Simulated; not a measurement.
Subject: the energy of configuration A over configuration B. The value is E(A) − E(B).

Cell A: a supercell of 54 sites of Fe (bcc, Im-3m) with Mn on a Fe site (8 Fe at 2.46 Å); spin state with PBE: moments up on 53 and down on 1 atoms, net moment 113.4 μB a cell, k-point mesh 4×4×4.
```yaml
crystal:
  lattice:
    - [8.49552, 0.00000, 0.00000]
    - [0.00000, 8.49552, 0.00000]
    - [0.00000, 0.00000, 8.49552]
  atoms:
    - { symbol: Mn, position: [0.00000, 0.00000, 0.00000] }
    - { symbol: Fe, position: [0.16720, 0.16720, 0.16720] }
    - { symbol: Fe, position: [0.00000, 0.00000, 0.33253] }
    - { symbol: Fe, position: [0.16618, 0.16618, 0.50000] }
    - { symbol: Fe, position: [0.00000, 0.00000, 0.66747] }
    - { symbol: Fe, position: [0.16720, 0.16720, 0.83280] }
    - { symbol: Fe, position: [0.00000, 0.33253, 0.00000] }
    - { symbol: Fe, position: [0.16618, 0.50000, 0.16618] }
    - { symbol: Fe, position: [0.00000, 0.33318, 0.33318] }
    - { symbol: Fe, position: [0.16660, 0.50000, 0.50000] }
    - { symbol: Fe, position: [0.00000, 0.33318, 0.66682] }
    - { symbol: Fe, position: [0.16618, 0.50000, 0.83382] }
    - { symbol: Fe, position: [0.00000, 0.66747, 0.00000] }
    - { symbol: Fe, position: [0.16720, 0.83280, 0.16720] }
    - { symbol: Fe, position: [0.00000, 0.66682, 0.33318] }
    - { symbol: Fe, position: [0.16618, 0.83382, 0.50000] }
    - { symbol: Fe, position: [0.00000, 0.66682, 0.66682] }
    - { symbol: Fe, position: [0.16720, 0.83280, 0.83280] }
    - { symbol: Fe, position: [0.33253, 0.00000, 0.00000] }
    - { symbol: Fe, position: [0.50000, 0.16618, 0.16618] }
    - { symbol: Fe, position: [0.33318, 0.00000, 0.33318] }
    - { symbol: Fe, position: [0.50000, 0.16660, 0.50000] }
    - { symbol: Fe, position: [0.33318, 0.00000, 0.66682] }
    - { symbol: Fe, position: [0.50000, 0.16618, 0.83382] }
    - { symbol: Fe, position: [0.33318, 0.33318, 0.00000] }
    - { symbol: Fe, position: [0.50000, 0.50000, 0.16660] }
    - { symbol: Fe, position: [0.33354, 0.33354, 0.33354] }
    - { symbol: Fe, position: [0.50000, 0.50000, 0.50000] }
    - { symbol: Fe, position: [0.33354, 0.33354, 0.66646] }
    - { symbol: Fe, position: [0.50000, 0.50000, 0.83340] }
    - { symbol: Fe, position: [0.33318, 0.66682, 0.00000] }
    - { symbol: Fe, position: [0.50000, 0.83382, 0.16618] }
    - { symbol: Fe, position: [0.33354, 0.66646, 0.33354] }
    - { symbol: Fe, position: [0.50000, 0.83340, 0.50000] }
    - { symbol: Fe, position: [0.33354, 0.66646, 0.66646] }
    - { symbol: Fe, position: [0.50000, 0.83382, 0.83382] }
    - { symbol: Fe, position: [0.66747, 0.00000, 0.00000] }
    - { symbol: Fe, position: [0.83280, 0.16720, 0.16720] }
    - { symbol: Fe, position: [0.66682, 0.00000, 0.33318] }
    - { symbol: Fe, position: [0.83382, 0.16618, 0.50000] }
    - { symbol: Fe, position: [0.66682, 0.00000, 0.66682] }
    - { symbol: Fe, position: [0.83280, 0.16720, 0.83280] }
    - { symbol: Fe, position: [0.66682, 0.33318, 0.00000] }
    - { symbol: Fe, position: [0.83382, 0.50000, 0.16618] }
    - { symbol: Fe, position: [0.66646, 0.33354, 0.33354] }
    - { symbol: Fe, position: [0.83340, 0.50000, 0.50000] }
    - { symbol: Fe, position: [0.66646, 0.33354, 0.66646] }
    - { symbol: Fe, position: [0.83382, 0.50000, 0.83382] }
    - { symbol: Fe, position: [0.66682, 0.66682, 0.00000] }
    - { symbol: Fe, position: [0.83280, 0.83280, 0.16720] }
    - { symbol: Fe, position: [0.66646, 0.66646, 0.33354] }
    - { symbol: Fe, position: [0.83382, 0.83382, 0.50000] }
    - { symbol: Fe, position: [0.66646, 0.66646, 0.66646] }
    - { symbol: Fe, position: [0.83280, 0.83280, 0.83280] }
```
Directions of the spins with PBE, in the order of the atoms (0 for none): - + + + + + + + + + + + + + + + + + + + + + + + + + + + + + + + + + + + + + + + + + + + + + + + + + + + + +.

Cell B: a supercell of 54 sites of Fe (bcc, Im-3m) with Mn on a Fe site (8 Fe at 2.44 Å); spin state with PBE: parallel moments, net moment 115.2 μB a cell, k-point mesh 4×4×4.
```xyz
54
Lattice="8.4955 0.0000 0.0000 0.0000 8.4955 0.0000 0.0000 0.0000 8.4955" Properties=species:S:1:pos:R:3 pbc="T T T"
Mn     0.0000     0.0000     0.0000
Fe     1.4089     1.4089     1.4089
Fe     0.0000     0.0000     2.8305
Fe     1.4135     1.4135     4.2478
Fe     0.0000     0.0000     5.6650
Fe     1.4089     1.4089     7.0866
Fe     0.0000     2.8305     0.0000
Fe     1.4135     4.2478     1.4135
Fe     0.0000     2.8306     2.8306
Fe     1.4143     4.2478     4.2478
Fe     0.0000     2.8306     5.6649
Fe     1.4135     4.2478     7.0820
Fe     0.0000     5.6650     0.0000
Fe     1.4089     7.0866     1.4089
Fe     0.0000     5.6649     2.8306
Fe     1.4135     7.0820     4.2478
Fe     0.0000     5.6649     5.6649
Fe     1.4089     7.0866     7.0866
Fe     2.8305     0.0000     0.0000
Fe     4.2478     1.4135     1.4135
Fe     2.8306     0.0000     2.8306
Fe     4.2478     1.4143     4.2478
Fe     2.8306     0.0000     5.6649
Fe     4.2478     1.4135     7.0820
Fe     2.8306     2.8306     0.0000
Fe     4.2478     4.2478     1.4143
Fe     2.8299     2.8299     2.8299
Fe     4.2478     4.2478     4.2478
Fe     2.8299     2.8299     5.6656
Fe     4.2478     4.2478     7.0812
Fe     2.8306     5.6649     0.0000
Fe     4.2478     7.0820     1.4135
Fe     2.8299     5.6656     2.8299
Fe     4.2478     7.0812     4.2478
Fe     2.8299     5.6656     5.6656
Fe     4.2478     7.0820     7.0820
Fe     5.6650     0.0000     0.0000
Fe     7.0866     1.4089     1.4089
Fe     5.6649     0.0000     2.8306
Fe     7.0820     1.4135     4.2478
Fe     5.6649     0.0000     5.6649
Fe     7.0866     1.4089     7.0866
Fe     5.6649     2.8306     0.0000
Fe     7.0820     4.2478     1.4135
Fe     5.6656     2.8299     2.8299
Fe     7.0812     4.2478     4.2478
Fe     5.6656     2.8299     5.6656
Fe     7.0820     4.2478     7.0820
Fe     5.6649     5.6649     0.0000
Fe     7.0866     7.0866     1.4089
Fe     5.6656     5.6656     2.8299
Fe     7.0820     7.0820     4.2478
Fe     5.6656     5.6656     5.6656
Fe     7.0866     7.0866     7.0866
```

All numbers come from an electronic-structure code, plane waves with PAW, the program's default PAW set, cutoff 420 eV. The structures are at rest with PBE, within the held lattices. Neutral cells; Fermi-Dirac smearing of at most 0.10 eV in the solids, energies taken to zero width. Larger cells are relaxed from a start prepared with the learned potential CHGNet, on a coarser mesh till forces fall under 0.03 eV/Å, which some starts already meet. A dispersion term (D3(BJ), or D4 for r2SCAN) was computed beside these levels and is taken off wherever the name lacks it. Space groups of crystals are read within 0.01 Å. Nuclei at rest; no vibrational terms. The structures are the rest points that the relaxations reached, not proven lowest. Spin states are those reached from the starting moments, not proven ground states. Values are for these cell sizes. Cell A has symmetry Pm-3m within 0.02 Å and got no random move, so less symmetric positions, which may lie lower, weren't tried. Cell B has symmetry Pm-3m within 0.02 Å and got no random move, so less symmetric positions, which may lie lower, weren't tried.

Problem. Estimate the value that PBE returns for this input.

Solution. 0.03 eV for A less B on the 4×4×4 mesh, too close to call: on a 3×3×3 mesh the order reverses, with A slightly below B, so the sign is not converged in the k-point mesh.
